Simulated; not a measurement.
DFT, PBE, plane waves, the program's default PAW files: MoSe2 (from the phase in space group 187, mp-1023934), 3 atoms, spin-polarised from a ferromagnetic start (2 μB on Mo), ending non-magnetic. Basis and mesh were picked for this test and aren't claimed converged.

```yaml
cell: 3.32, 3.32, 17.59 Å; 90, 90, 120°
task: single point
k mesh: 12×12×1
hamiltonian.xc: pbe
kind_of_files: paw
scf.occupations.method: fermi_dirac
scf.occupations.width: 0.05 eV
output.forces: true
magnetization.spin_polarized: true
binding of workers (--pin): off
k-point pools (--kpoint-pools): 1
memory maximum (--max-ram): 8GiB
accuracy: medium (default)
basis.precision: auto (default)
basis.xc_grid: 2 (default)
scf.eigensolver.kind: auto (default)
scf.convergence.dr2_threshold: 1e-07 (default)
scf.lower_state_search: light (default)
k-points after symmetry (for each spin): 19
bands_at_the_start: 29
electrons: 46
plane waves at Γ: 3323
cutoff (eV): 420
FFT grid: 24×24×120
symmetry_operations: 12
```

Settings of this run: scf.mixing.algorithm = broyden, scf.mixing.preconditioner = kerker, scf.algorithm = auto; 4 threads.

| iteration | dr2 (eV) | Hψ |
|---|---|---|
| 1 | 2.84e0 | 5287 |
| 2 | 1.09e0 | 1671 |
| 3 | 2.72e-1 | 1727 |
| 4 | 1.27e-1 | 2821 |
| 5 | 1.79e-1 | 2340 |
| 6 | 2.80e-2 | 1924 |
| 7 | 1.83e-2 | 2154 |
| 8 | 1.06e-2 | 1396 |
| 9 | 9.63e-3 | 1156 |
| 10 | 5.90e-3 | 1745 |
| 11 | 4.85e-3 | 1280 |
| 12 | 3.57e-3 | 2047 |
| 13 | 3.14e-3 | 2218 |
| 14 | 2.41e-3 | 1203 |
| 15 | 1.40e-3 | 1595 |
| 16 | 1.07e-3 | 1188 |
| 17 | 6.81e-4 | 1901 |
| 18 | 2.69e-4 | 1515 |
| 19 | 2.02e-4 | 1806 |
| 20 | 9.85e-5 | 2051 |
| 21 | 6.97e-5 | 1262 |
| 22 | 2.96e-5 | 2189 |
| 23 | 1.32e-5 | 1438 |
| 24 | 6.02e-6 | 1478 |
| 25 | 4.83e-7 | 1808 |
| 26 | 2.46e-7 | 1457 |
| 27 | 4.48e-8 | 2176 |
| 28 | 2.01e-8 | 1993 |
| 29 | 5.41e-9 | 2202 |
| 30 | 6.70e-9 | 3488 |
| 31 | 5.30e-9 | 3308 |
| 32 | 2.85e-10 | 3224 |

It converged after 32 SCF iterations (all cycles of the run, searches included).

Q: The cycle is slow. Which setting should be changed?

A: This is not unique; one that fits is scf.mixing.preconditioner = auto (default) (12 SCF iterations (all cycles of the run, searches included)) or scf.mixing.preconditioner = none (14 SCF iterations (all cycles of the run, searches included)) or scf.mixing.q_tf = 0.5 1/Å (15 SCF iterations (all cycles of the run, searches included)), all else kept. The other changes of this size gave: scf.mixing.algorithm = auto (default) (23); scf.mixing.q_tf = 1.5 1/Å (24). The first change moves the result by: energy under 0.001 meV/atom, forces (largest component) 0.033 meV/Å, magnetization under 0.001 μB/atom, absolute magnetization under 0.001 μB/atom. Counts are of single runs.

Keys are those of the program.
